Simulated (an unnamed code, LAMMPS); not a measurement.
## Si well of 12 atomic layers along [001] in random Si0.8Ge0.2, interfaces sharp

Cell 16.58 × 16.58 × 49.45 Å, Si562Ge86, 648 atoms. Prepared with Tersoff's 1989 multicomponent potential (SiCGe.tersoff) (LAMMPS): minimisation of the atomic positions in this fixed cell, which is stretched for that potential (pressure -2.7 GPa). 

That structure was relaxed on in the same fixed cell with PBE, support functions at accuracy medium on the grid of 370 eV in the unnamed code. Basis: localised support functions (accuracy medium) on a full density matrix. k-points: zone centre alone; occupations: Fermi-Dirac, 0.010 eV; spin polarisation not allowed. Scalar-relativistic, no spin-orbit coupling.

Question: What does DFT change in the classical structure, with the cell held fixed?

Answer: The energy falls by 0.2 meV an atom over 3 steps; atoms move by 0.009 Å root mean square, 0.03 Å at most.
```json
[
 {"quantity": "4-fold atoms (%)", "classical minimum": "100.0", "after DFT steps": "100.0"},
 {"quantity": "spread of bond angles (°)", "classical minimum": "0.8", "after DFT steps": "0.9"}
]
```
